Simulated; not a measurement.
Pressure series in BP

The reference is BP in the zinc blende structure (space group F-43m, No. 216; a = 4.5485 Å).

Cell and atoms are relaxed at each pressure.

Levels (PAW): PBE (420 eV, no SOC); r2SCAN (500 eV, no spin-orbit coupling).

The base cell above is that of PBE; each level relaxes its own structures.

| case | shift of the gap caused by the change, PBE | shift of the gap caused by the change, r2SCAN |
|---|---|---|
| pressure −2 GPa | +0.02 eV | +0.02 eV |
| pressure −1 GPa | +0.01 eV | +0.01 eV |
| pressure 1.8 GPa | -0.02 eV | -0.02 eV |
| pressure 4.2 GPa | -0.04 eV | -0.03 eV |
| pressure 9 GPa | -0.07 eV | … |
| pressure 18 GPa | -0.14 eV | … |
| pressure 30 GPa | -0.22 eV | -0.22 eV |
| pressure 45 GPa | -0.32 eV | … |
| pressure 60 GPa | -0.41 eV | … |

Some entries are withheld; estimate them.


- pressure 9 GPa, shift of the gap caused by the change, r2SCAN: -0.07 eV
- pressure 18 GPa, shift of the gap caused by the change, r2SCAN: -0.13 eV
- pressure 45 GPa, shift of the gap caused by the change, r2SCAN: -0.31 eV
- pressure 60 GPa, shift of the gap caused by the change, r2SCAN: -0.41 eV

The two levels differ by at most 0.01 eV. They put the cases in the same order.

Load acts through the strain it causes; cell and atoms are relaxed under it. No symmetry-breaking start was tried, so stability is untested. Competing phases were not computed.
